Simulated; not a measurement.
Start from SiC (space group P6_3mc, No. 186; a = 3.078 Å, c = 10.077 Å).

The values are results of r2SCAN, PAW, 500 eV (spin-orbit coupling left out), earlier PAW set, not measurements.

For the base:

| Quantity | Result |
|---|---|
| Electron mass | 0.28, 0.31, 0.54 mₑ (at M) |
| Band gap | 2.60 eV |

Perturbation: the cell is scaled by 0.9948 in all directions, atoms relaxed at fixed cell.

Task: How does this affect the energy relative to the base, electron mass and band gap?

Result: The energy grows by 1.8 meV/atom; the electron mass (principal values) goes from 0.28, 0.31, 0.54 mₑ (at M) to 0.28, 0.31, 0.53 mₑ (at M); the band gap is still 2.60 eV.

The base cell is relaxed; only the scaled cell carries an imposed strain. Masses are band curvatures over ±0.01 Å⁻¹ around the edge. Whether these cells are dynamically stable was not tested.
